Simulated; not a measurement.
Unnamed-code run on PtTe₂ (P-3m1, 3 atoms in the cell): self-consistent single point.

Level of theory: LDA (PW92), default PAW files made with PBE (plane waves; the unnamed code).

```xyz
3
Lattice="2.0150 -3.4901 0.0000 2.0150 3.4901 0.0000 0.0000 0.0000 5.2200" Properties=species:S:1:pos:R:3 pbc="T T T"
Te     2.0150     1.1634     1.3259
Te     2.0150    -1.1634     3.8941
Pt     0.0000     0.0000     0.0000
```

Reference input (self-consistent single point, DFT, PBE, plane waves, default PAW files): kpoints.mp_grid.grid = 10 10 7; hamiltonian.xc = pbe; hamiltonian.pseudopotentials = {kind: paw} (the program's default PAW files); scf.occupations.method = gaussian; scf.occupations.width = 0.2 eV. This run's input differs from it in these lines:

Unnamed-code input:
```diff
@@ -14,3 +14,3 @@
 hamiltonian:
-  xc: pbe
+  xc: lda
   pseudopotentials:
```

Output (repeated stretches shortened):

```
SCF iter   1: F=—  HF=-25900.637426 eV  |F-HF|=—  |Δ(HF+E_count)|=         —  Δρ=5.95e-3  dr2=1.63e-2  ethr=1.77e-3  ⟨swp⟩=5.8  Hψ=9814  notcnv=0
all-band conjugate gradients solve this SCF's bands
preconditioner: auto → LDOS
SCF iter   2: F=—  HF=-25900.634817 eV  |F-HF|=—  |Δ(HF+E_count)|=   2.61e-3  Δρ=2.85e-3  dr2=8.52e-3  ethr=3.27e-5  ⟨swp⟩=2.0  Hψ=4728  notcnv=0
SCF iter   3: F=—  HF=-25900.631766 eV  |F-HF|=—  |Δ(HF+E_count)|=   3.05e-3  Δρ=8.46e-4  dr2=8.44e-4  ethr=1.70e-5  ⟨swp⟩=2.0  Hψ=4056  notcnv=0
SCF iter   4: F=—  HF=-25900.631489 eV  |F-HF|=—  |Δ(HF+E_count)|=   2.77e-4  Δρ=1.31e-4  dr2=1.10e-5  ethr=1.69e-6  ⟨swp⟩=2.0  Hψ=4053  notcnv=0
SCF iter   5: F=—  HF=-25900.631487 eV  |F-HF|=—  |Δ(HF+E_count)|=   2.19e-6  Δρ=2.67e-5  dr2=5.48e-7  ethr=2.21e-8  ⟨swp⟩=2.0  Hψ=4072  notcnv=0
SCF iter   6: F=-25900.631487 eV  HF=-25900.631487 eV  |F-HF|=3.16e-9  |Δ(HF+E_count)|=   1.97e-8  Δρ=4.20e-6  dr2=1.33e-8  ethr=2.00e-10  ⟨swp⟩=8.0  Hψ=11378  notcnv=0
SCF 1 converged in 6 iterations: F = -25900.631487 eV  dr2 = 1.33e-8
Free energy (F): -25900.631487 eV
Internal energy: -25900.605654 eV  (E = F + TS)
E sigma→0 (E₀):  -25900.618570 eV
Entropy (-TS):   -0.025833 eV (-8.611 meV/atom)
Fermi energy:    13.458414 eV
--- Forces (eV/Å), atoms counted from 1 ---
  atom   1  Te     0.00000000    -0.00000000     0.21609029
  atom   2  Te    -0.00000000     0.00000000    -0.21609029
  atom   3  Pt    -0.00000000    -0.00000000     0.00000000
--- Stress (GPa, compression-positive) ---
       -0.684742      -0.000000       0.000000
       -0.000000      -0.684742      -0.000000
        0.000000       0.000000      -0.706258
  P = ⅓ Tr σ = -0.6919 GPa (-6.919 kbar)
  The stress holds the Pulay correction. Without it, at fixed plane waves, as pw.x and ABINIT print it: P = -0.7380 GPa
```

The run converged in 6 iterations. Against the reference run the pressure goes from 5.83 to -0.69 GPa and the largest force goes from 0.595 to 0.216 eV/Å.

The starting cell has typed, rounded lattice constants, without a prior relaxation at this level. Spin-orbit coupling is off. Spin polarisation is off. The unnamed code's pressure includes its estimate of the finite-basis (Pulay) stress.
